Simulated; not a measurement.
## H-capped Si nanowire along [110], 6 atoms a period besides the caps

Levels: PBE (plane waves to 420 eV, PAW); r2SCAN (plane waves to 500 eV, PAW); HSE06. Unmarked values and the geometry are of the first. Mesh 1×1×8. No spin polarisation. It repeats along c; a and b span vacuum. An idealised model, cut from the bulk lattice. Symmetry and one short period hold its shape; lower forms weren't sought. HSE06 ran on a 1×1×5 mesh and at PBE's edge points. Buckling under compression is shut out by symmetry and the short period.

- period along the axis (14 atoms) = 4.073 Å
- largest distance between nuclei across the axis = 6.99 Å
- energy over the bulk Si and H2 molecule = +172 meV per atom other than the caps
- PBE gap = 2.61 eV, direct at Γ
- electron mass along the axis (PBE) = 0.13 mₑ
- hole mass along the axis (PBE) = 0.18 mₑ
- valence and conduction edges under the vacuum level (PBE) = 6.00 and 3.38 eV
- r2SCAN gap at this geometry = 2.89 eV
- HSE06 gap at this geometry = 3.46 eV
- axial stiffness dF/dε = 51 nN

```yaml
crystal:
  lattice:
    - [17.50000, 0.00000, 0.00000]
    - [0.00000, 17.00000, 0.00000]
    - [0.00000, 0.00000, 4.07256]
  atoms:
    - { symbol: Si, position: [0.38972, 0.46232, 0.00000] }
    - { symbol: Si, position: [0.38972, 0.53768, 0.50000] }
    - { symbol: Si, position: [0.50000, 0.38276, 0.00000] }
    - { symbol: Si, position: [0.50000, 0.61724, 0.50000] }
    - { symbol: Si, position: [0.61028, 0.46232, 0.00000] }
    - { symbol: Si, position: [0.61028, 0.53768, 0.50000] }
    - { symbol: H, position: [0.32043, 0.41003, 0.00000] }
    - { symbol: H, position: [0.32043, 0.58997, 0.50000] }
    - { symbol: H, position: [0.50000, 0.32937, 0.71102] }
    - { symbol: H, position: [0.50000, 0.32937, 0.28898] }
    - { symbol: H, position: [0.50000, 0.67063, 0.21102] }
    - { symbol: H, position: [0.50000, 0.67063, 0.78898] }
    - { symbol: H, position: [0.67957, 0.41003, 0.00000] }
    - { symbol: H, position: [0.67957, 0.58997, 0.50000] }
```
